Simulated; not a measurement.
NiAs-type CoSb was calculated with PBEsol (PAW).

Settings: plane-wave cutoff 520 eV, 18×18×12 k mesh (along the axes of the cell as run), Fermi–Dirac smearing 0.05 eV, no spin polarisation, scalar-relativistic PAW data made under PBE.

The volume scan:

```
V (Å³/atom)  E − E_lowest (meV/atom)  P (GPa)
-----------  -----------------------  -------
15.565                         13.31     6.85
15.890                          3.19     3.22
16.214                          0.00     0.00
16.538                          2.97    -2.88
16.863                         11.43    -5.43
```

Problem. Fit the third-order Birch–Murnaghan equation and give B0 and B′.

Solution. V0 = 16.213 Å³/atom, B0 = 152 GPa, B′ = 4.8 (fit to the energies at full precision).

Shape and atoms are relaxed at each volume.

Note: the bulk modulus comes from volumes at which shape and atoms were relaxed.

Spin–orbit coupling is not included.

Computed values are for the static lattice.

The result took about 12 core-minutes (a rough figure).
